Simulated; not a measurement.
Start from TaN in the rock salt structure (space group Fm-3m, No. 225; a = 4.396 Å).

The other end (x = 1) is VN in the rock salt structure (space group Fm-3m, No. 225; weakly magnetic (sensitive to the mesh)): 8.63 Å³/atom, gap zero.

Calculations: r2SCAN, scalar-relativistic without spin-orbit coupling.

Before the change:

```
Quantity                     Value
--------------  ------------------
Magnetic state  not spin-polarised
```

It is then changed as follows: a fraction x = 0.333 of the Ta sites is given to V, ordered in a cell of 6 atoms (starting symmetry I4/mmm) and fully relaxed.

Tabulated Pauling electronegativity and covalent radius: Ta 1.50, 1.70 Å; V 1.63, 1.53 Å.

Starting cell:

```
CELL_PARAMETERS angstrom
      0.00000    -2.15145    -2.15145
      0.00000    -2.15145     2.15145
     -6.45436     2.15145     0.00000
ATOMIC_POSITIONS crystal
  N  0.00000 0.00000 0.00000
  N  0.33333 0.33333 0.66667
  N  0.66667 0.66667 0.33333
  Ta 0.83333 0.83333 0.66667
  V  0.16667 0.16667 0.33333
  Ta 0.50000 0.50000 0.00000
```

Problem. Predict the new magnetic state.

Solution. The magnetic state goes from not spin-polarised to ferromagnetic (1.6 μB per cell). With one V atom per cell, antiferromagnetic order among the V atoms could not form, and r2SCAN tends to exaggerate magnetism in metals.

Problem. What happens to the mixing energy?

Solution. The mixing energy comes out as -0.09 eV/atom (to 0.01 eV only: unlike meshes or grids).

The magnetic state is the one reached from the starting moments; the real material's order can differ, and small cells can't hold many antiferromagnetic ones. These are small ordered cells, not random alloys; other orderings at the same x differ. Stability against distortions was not tested. In pure VN the V moment fell from a seeded 2.0 μB to 0.3 μB. Spin-polarised in the final run: Ta2VN3 and VN; the other runs are not. This is not the structure that TaN has at room temperature and ambient pressure.
